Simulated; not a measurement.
A working input for CsMg₆Al (P1, 8 atoms in the cell) (DFT, PBEsol, plane waves, default PAW files made with PBE):

Input:
```yaml
crystal:
  lattice:
    - [5.165360, 0.000000, 0.000000]
    - [0.000000, 3.646300, 5.941125]
    - [0.000000, -3.646300, 5.941125]
  atoms:
    - { symbol: Cs, position: [0.514876, 0.353290, 0.348116] }
    - { symbol: Mg, position: [0.499224, 0.326133, 0.818032] }
    - { symbol: Mg, position: [0.502491, 0.839147, 0.321397] }
    - { symbol: Mg, position: [0.009150, 0.120726, 0.724677] }
    - { symbol: Mg, position: [0.001118, 0.690032, 0.123005] }
    - { symbol: Mg, position: [0.001595, 0.656561, 0.665780] }
    - { symbol: Mg, position: [-0.032010, 0.149216, 0.131128] }
    - { symbol: Al, position: [0.503556, 0.864894, 0.867864] }
kpoints:
  mp_grid: { grid: [5, 4, 4] }
hamiltonian:
  xc: pbesol
  pseudopotentials: { kind: paw }
scf:
  occupations: { method: cold, width: 0.2 eV }
output:
  forces: true
  eigenvalues: true
  stress: true
```

The run converged in 7 iterations: free energy E − TS (on the zero of these files) -17580.1328 eV; Fermi level (on the code's own zero) 5.13 eV; pressure -0.34 GPa; largest force (vector length) 0.746 eV/Å. Each of these slips is then made, one at a time:

(1)
```diff
-    - { symbol: Cs, position: [0.514876, 0.353290, 0.348116] }
+    - { element: Cs, position: [0.514876, 0.353290, 0.348116] }
```

(2)
the atoms' Cartesian coordinates (in Å) typed under `position`, which is read as fractional

(3)
```diff
-  atoms:
+ atoms:
```

**Question.** How does each altered input end?

**Answer.** 
(1) A keyword that the program does not know. The program stopped before any SCF iteration.
```
Error: YAML parse error: error: line 7 column 9: unknown field `element`, expected one of symbol, position, position_ang, spin, spin_axis, wyckoff
 --> <input>:7:9
  |
5 |     - [0.000000, -3.646300, 5.941125]
6 |   atoms:
7 |     - { element: Cs, position: [0.514876, 0.353290, 0.348116] }
  |         ^ unknown field `element`, expected one of symb [...]
```

(2) Fractional and Cartesian coordinates mixed up. The run converged in 18 iterations without an error; against the sound input the free energy goes up by 45.6 eV/atom, the pressure goes from -0.34 to 292.4 GPa and the largest force goes from 0.746 to 1052 eV/Å.

(3) Broken indentation. The program stopped before any SCF iteration.
```
Error: YAML parse error: error: line 2 column 3: crystal: missing field `atoms` (a structure is typed as `lattice` and `atoms`, a molecule's as `atoms` in Å alone, or read from a run's directory, `checkpoint`)
 --> <input>:2:3
  |
1 | crystal:
2 |   lattice:
  |   ^ crystal: missing field `atoms` (a structure is typed as `lattice` and `atoms`, a mo [...]
```

The starting cell comes from a database of computed structures (which also holds hypothetical and non-ambient phases and stackings), without a prior relaxation at this level. Its atoms were displaced at random from the sites of space group no. 38. The program's pressure includes its estimate of the finite-basis (Pulay) stress.

Left out of this page: 3 runs of the series outside the window shown, repeating another row's setting, or not comparable; 1 run of the series stopped by limits of time or memory.
